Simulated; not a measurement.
Point defects in BaTiO3

The reference is a 10-atom supercell of BaTiO₃ (space group P4mm, No. 99) at its relaxed geometry.

```yaml
crystal:
  lattice:
    - [3.97219, -3.97219, 0.00000]
    - [0.00000, 3.97219, -4.11302]
    - [0.00000, 3.97219, 4.11302]
  atoms:
    - { symbol: Ti, position: [0.50000, 0.27383, 0.72617] }
    - { symbol: Ti, position: [0.50000, 0.77383, 0.22617] }
    - { symbol: Ba, position: [0.00000, 0.53288, 0.46712] }
    - { symbol: Ba, position: [0.00000, 0.03288, 0.96712] }
    - { symbol: O, position: [0.50000, 0.05242, 0.94758] }
    - { symbol: O, position: [0.50000, 0.55242, 0.44758] }
    - { symbol: O, position: [0.50000, 0.04394, 0.45606] }
    - { symbol: O, position: [0.50000, 0.54394, 0.95606] }
    - { symbol: O, position: [0.00000, 0.04394, 0.45606] }
    - { symbol: O, position: [0.00000, 0.54394, 0.95606] }
```

One neutral defect a cell, atoms relaxed at fixed cell.

Level of theory: r2SCAN (PAW; 500 eV plane waves; without spin-orbit coupling).

```json
[
 {"case": "perfect supercell", "largest displacement of a host atom from its site in the perfect cell": "–", "pressure": "0.0 GPa"},
 {"case": "In on a Ti site, symmetric start", "largest displacement of a host atom from its site in the perfect cell": "0.25 Å", "pressure": "12.8 GPa"},
 {"case": "O on a Ti site (antisite), symmetric start", "largest displacement of a host atom from its site in the perfect cell": "0.32 Å", "pressure": "12.6 GPa"},
 {"case": "Cd on a Ti site", "largest displacement of a host atom from its site in the perfect cell": "(withheld)", "pressure": "(withheld)"},
 {"case": "Ba on a O site (antisite)", "largest displacement of a host atom from its site in the perfect cell": "1.30 Å", "pressure": "34.9 GPa"},
 {"case": "C on a O site, symmetric start", "largest displacement of a host atom from its site in the perfect cell": "0.24 Å", "pressure": "4.8 GPa"}
]
```

Some entries are withheld; estimate them.


- Cd on a Ti site, largest displacement of a host atom from its site in the perfect cell: 0.26 Å
- Cd on a Ti site, pressure: 11.7 GPa

Other magnetic orders, which the real material may have, were not ruled out. The cell is small, so the values are those of an ordered compound at a high defect concentration; dilute-limit values will differ. The mesh was chosen for an insulator and is coarse for the gapless case. Defects with a symmetric start kept the site's symmetry and may sit on a saddle; the others started slightly shaken. Seeded moments were not kept for O on a Ti site (antisite), Cd on a Ti site and Ba on a O site (antisite). No Hubbard U is applied, and correlation can decide whether such a compound is a metal. Spin-polarised in the final run: In on a Ti site, O on a Ti site (antisite), Cd on a Ti site, Ba on a O site (antisite) and C on a O site; the other runs are not.
